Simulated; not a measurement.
Take CdS in the zinc blende structure (space group F-43m, No. 216; a = 5.9267 Å) as the base. Axes: x, y, z lie along the cube axes.

All numbers come from plane-wave PAW DFT at the PBE level (unnamed code 420 eV), scalar-relativistic without spin-orbit coupling.

Base values:

The valence-band top at Γ comes out as 0.00, 0.00, 0.00 eV.

The change: the cell is stretched by 0.50 % along z with no lateral relaxation, atoms relaxed at fixed cell.

### Question
How does this affect the valence-band top at Γ, stress and energy relative to the base?

### Answer
The valence-band top at Γ (three highest levels, from the VBM) goes from 0.00, 0.00, 0.00 eV to 0.00, 0.00, -0.01 eV; the stress (xx, yy, zz, yz, xz, xy; compression positive) comes out as (-0.23, -0.23, -0.33, 0.00, 0.00, 0.00) GPa; the energy stays essentially unchanged.

The levels and masses belong to the bands next to the band gap. The cells carry an imposed strain or load. Whether these cells are dynamically stable was not tested.
